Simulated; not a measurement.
Sensitivity of a calculation on Al2ZnO4 (Fd-3m, 14 atoms in the cell) to its settings

```xyz
14
Lattice="0.0000 4.1180 4.1180 4.1180 0.0000 4.1180 4.1180 4.1180 0.0000" Properties=species:S:1:pos:R:3 pbc="T T T"
Al     5.1475     5.1475     5.1475
Al     5.1475     3.0885     3.0885
Al     3.0885     3.0885     5.1475
Al     3.0885     5.1475     3.0885
Zn     2.0590     2.0590     2.0590
Zn     0.0000     0.0000     0.0000
O      5.0298     3.2062     5.0298
O      7.0888     7.0888     7.0888
O      3.2062     5.0298     5.0298
O      5.2652     5.2652     7.0888
O      5.0298     5.0298     3.2062
O      7.0888     5.2652     5.2652
O      3.2062     3.2062     3.2062
O      5.2652     7.0888     5.2652
```

Base run A: the program with HSE06, PAW files made with PBE, self-consistent single point.

Its settings: basis.ecutwfc = 30.9 Ry; kpoints.mp_grid.grid = 3 3 3; hamiltonian.xc = hse06; hamiltonian.pseudopotentials = {kind: paw} (the program's default PAW files); scf.occupations.method = fixed.

The starting cell comes from a database of computed structures (which also holds hypothetical and non-ambient phases and stackings), without a prior relaxation at this level. Its lattice was rescaled by a random factor within 2.5 % of one. In the base run, with a pressure of about -11 GPa the cell is away from its equilibrium volume at this level. The program's pressure includes its estimate of the finite-basis (Pulay) stress.

ΔF is the free energy per atom less that of run A. A dash stands where there is no value to compare (another energy zero or no entropy term, no result, no spin, no clean gap, or a mesh too coarse for one). Total energies depend on the potentials, the functional and any Hubbard or dispersion term, so they are compared only between runs that share all of them.

The gap on the mesh is taken only over the k-points that a run samples, so it can miss the band edges.

Runs:
- B: hamiltonian.xc: hse06 → pbe [PBE]
- C: hamiltonian.xc: hse06 → pbe0 [PBE0]
- D: kpoints.mp_grid.shift: default → 0 0 0.5
- E: scf.convergence.dr2_threshold: default (1e-07 eV) → 0.0001 eV
- F: scf.mixing.algorithm: default (the program chose MSR1) → anderson; scf.mixing.beta: default → 0.5
- G: scf.mixing.algorithm: default (the program chose MSR1) → msr1
- H: scf.mixing.preconditioner: default (the program chose none) → kerker; scf.mixing.q_tf: default → 3

| run | ΔF (meV/atom) | pressure (GPa) | largest force (eV/Å) | gap on the mesh (eV) | k-points |
|---|---|---|---|---|---|
| A | 0.00 | -11.15 | 0.264 | 5.509 | 4 |
| B | – | -4.40 | 0.115 | 3.693 | 4 |
| C | – | -11.26 | 0.256 | 6.239 | 4 |
| D | -0.23 | -11.15 | 0.265 | 6.016 | 6 |
| E | 0.00 | -11.15 | 0.264 | 5.509 | 4 |
| F | 0.00 | -11.15 | 0.264 | 5.509 | 4 |
| G | 0.00 | -11.15 | 0.264 | 5.509 | 4 |
| H | 0.00 | -11.15 | 0.264 | 5.509 | 4 |

Run C against A: The pressure goes from -11.15 to -11.26 GPa, the largest force goes from 0.264 to 0.256 eV/Å and the gap on the mesh goes from 5.509 to 6.239 eV.

Run B against A: The pressure goes from -11.15 to -4.40 GPa, the largest force goes from 0.264 to 0.115 eV/Å and the gap on the mesh goes from 5.509 to 3.693 eV.

Run D against A: The free energy is nearly the same (within 1 meV/atom), the pressure stays at -11.15 GPa, the largest force hardly changes (0.264 to 0.265 eV/Å) and the gap on the mesh goes from 5.509 to 6.016 eV. The shifted mesh leaves out Γ, where run A has both its band edges, so the larger gap comes from the sampling and is no change in the crystal's gap.

Keys are those of the program.
